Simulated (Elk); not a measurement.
Elk run on YCuO₂ (R-3m, 4 atoms in the cell): self-consistent single point.

Level of theory: PBEsol, all-electron FP-LAPW, Elk's shipped species files, APW+lo basis with extra local orbitals run with Elk.

```
CELL_PARAMETERS angstrom
      1.76533     1.01921     5.67273
     -1.76533     1.01921     5.67273
      0.00000    -2.03843     5.67273
ATOMIC_POSITIONS crystal
  Y  0.50000 0.50000 0.50000
  Cu 0.00000 0.00000 0.00000
  O  0.10644 0.10644 0.10644
  O  0.89356 0.89356 0.89356
```

Reference input (self-consistent single point, DFT, LDA (PW92), all-electron FP-LAPW, Elk's shipped species files, APW+lo basis with extra local orbitals): xctype = 3; rgkmax = 7.5; stype = 0; swidth = 0.0001 Ha; ngridk = 6 6 6; gmaxvr = 16 1/bohr; nxlo = 2; lorbcnd = true; lmaxi = 2. This run's input differs from it in these lines:

```diff
@@ -4,3 +4,3 @@
 xctype
-  3
+  22
```

Log, with long lists cut:

```
│ Self-consistent loop started │
│ Loop number : 1 │
 total energy                :     -5174.08128067
│ Loop number : 2 │
 total energy                :     -5177.42286738
RMS change in Kohn-Sham potential (target) :    1.162661487     (  0.1000000000E-05)
Absolute change in total energy (target)   :    3.341586707     (  0.1000000000E-03)
│ Loop number : 3 │
 total energy                :     -5174.14587758
RMS change in Kohn-Sham potential (target) :    1.185085709     (  0.1000000000E-05)
Absolute change in total energy (target)   :    2.441593128     (  0.1000000000E-03)
│ Loop number : 4 │
   [... lines left out ...]
Absolute change in total energy (target)   :   0.1200532746E-02 (  0.1000000000E-03)
│ Loop number : 17 │
 total energy                :     -5187.76197948
RMS change in Kohn-Sham potential (target) :   0.2284123243E-05 (  0.1000000000E-05)
Absolute change in total energy (target)   :   0.2058282807E-03 (  0.1000000000E-03)
│ Loop number : 18 │
 total energy                :     -5187.76197047
RMS change in Kohn-Sham potential (target) :   0.5463372797E-06 (  0.1000000000E-05)
Absolute change in total energy (target)   :   0.4244086540E-04 (  0.1000000000E-03)
Convergence targets achieved

│ Loop number : 19 │

Energies :
 Fermi                       :     0.190677872294
 total energy                :     -5187.76198080

Density of states at Fermi energy :   0.8350659724E-05
 (states/Hartree/unit cell)

Estimated indirect band gap :   0.9635760679E-01
 from k-point     32 to k-point      4
Estimated direct band gap   :   0.9916391651E-01
 at k-point      4

Charges :
 core                        :    44.00000000
 valence                     :    40.00000000
 interstitial                :    6.536328983
 muffin-tins (core leakage)
  species :    1 (Y)
   atom    1                 :    36.94370650     (  0.9124303649E-05)
  species :    2 (Cu)
   atom    1                 :    27.20856793     (  0.2263905375E-02)
  species :    3 (O)
   atom    1                 :    6.655698294     (  0.7202767878E-06)
   atom    2                 :    6.655698294     (  0.7202767878E-06)
 total in muffin-tins        :    77.46367102
 total calculated charge     :    83.99933511
 total charge                :    84.00000000
 error                       :   0.6648860307E-03

│ Self-consistent loop stopped │
```

The run converged in 19 iterations. The count includes the last loop, which Elk runs after its targets are met. Against the reference run the gap on the mesh hardly changes (2.617 to 2.622 eV).

The starting cell comes from a database of computed structures (which also holds hypothetical and non-ambient phases and stackings), without a prior relaxation at this level. Values depend on the basis (sphere radii, cutoffs, local orbitals), which need not be converged.

Cost on one core of a shared machine: roughly 80 s.
